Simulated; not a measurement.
Related cells compared by their work function (top / bottom face where they differ).

Cell A: a slab of Pt (fcc, Fm-3m) cut along (111), 21 atoms, hexagonal cell of 5.62 Å (27.3 Å²), symmetry P3m1 within 0.02 Å, 10.8 Å thick under 16 Å of vacuum, in-plane vectors held at the crystal's; planes from bottom to top: Pt4 × 5 | S; added, foreign or displaced atoms, above the top plane: S bound to 3 Pt at 2.28 Å; spin state with PBE: run without spin, k-point mesh 10×10×1.
```xyz
21
Lattice="5.6170 0.0000 0.0000 2.8085 4.8645 0.0000 0.0000 0.0000 27.0622" Properties=species:S:1:pos:R:3 pbc="T T T"
Pt     5.6094     1.6171     7.9972
Pt     2.8161     1.6171     7.9972
Pt     7.0213     4.0625     7.9972
Pt     4.2128     4.0537     8.0063
Pt    -0.0010     0.0006    10.3181
Pt     2.8095     0.0006    10.3181
Pt     1.4043     2.4322    10.2775
Pt     4.2128     2.4311    10.3181
Pt     1.4043     0.8055    12.5856
Pt     4.2128     0.8107    12.5945
Pt     2.8130     3.2456    12.5856
Pt     5.6125     3.2456    12.5856
Pt     5.6141     1.6198    14.8558
Pt     2.8114     1.6198    14.8558
Pt     7.0213     4.0571    14.8558
Pt     4.2128     4.0537    14.9623
Pt     0.0460    -0.0266    17.2547
Pt     2.7625    -0.0266    17.2547
Pt     1.4043     2.4322    17.1177
Pt     4.2128     2.4854    17.2547
S      4.2128     0.8107    18.7951
```

Cell B: a slab of Pt (fcc, Fm-3m) cut along (111), 6 atoms, hexagonal cell of 2.81 Å (6.8 Å²), symmetry P3m1 within 0.02 Å, 11.1 Å thick under 16 Å of vacuum, in-plane vectors held at the crystal's; planes from bottom to top: Pt × 5 | S; added, foreign or displaced atoms, above the top plane: S bound to 3 Pt at 2.46 Å; spin state with PBE: run without spin, k-point mesh 19×19×1.
```yaml
crystal:
  lattice:
    - [2.80850, 0.00000, 0.00000]
    - [1.40425, 2.43224, 0.00000]
    - [0.00000, 0.00000, 27.06219]
  atoms:
    - { symbol: Pt, position: [0.66667, 0.66667, 0.29507] }
    - { symbol: Pt, position: [0.00000, 0.00000, 0.38044] }
    - { symbol: Pt, position: [0.33333, 0.33333, 0.46483] }
    - { symbol: Pt, position: [0.66667, 0.66667, 0.54993] }
    - { symbol: Pt, position: [0.00000, 0.00000, 0.63560] }
    - { symbol: S, position: [0.33333, 0.33333, 0.70395] }
```

All numbers come from an electronic-structure code, plane waves with PAW, its PAW set soft_1, cutoff 420 eV, 500 eV for r2SCAN. The structures are at rest with PBE, within the held lattices; other levels are single points on them. Neutral cells; Fermi-Dirac smearing of at most 0.10 eV in the solids, energies taken to zero width. The lattices are those relaxed with PBE, so at other levels the solids can be strained, which adds to the spread. Larger cells are relaxed from a start prepared with the learned potential CHGNet till forces fall under 0.03 eV/Å, which some starts already meet. The structures are the rest points that the relaxations reached, not proven lowest. The runs are scalar-relativistic, without spin-orbit coupling. Values are for these cell sizes. A dispersion term ran beside these levels; it doesn't touch the electrons. Vacuum level less Fermi level; the slabs are metallic.

Q: Give the work function (top / bottom face where they differ) (eV) at the level r2SCAN, cell by cell.

A: 
```json
[
 {"cell": "A", "r2SCAN": "5.26 / 5.77"},
 {"cell": "B", "r2SCAN": "4.66 / 5.75"}
]
```

With r2SCAN the top face's value of A exceeds that of B by 0.6 eV.

Q: Does the picture change with the functional?

A: 
```
system          PBE
------  -----------
A       5.13 / 5.70
B       4.57 / 5.68
```

With PBE the top face's value of A exceeds that of B by 0.56 eV.
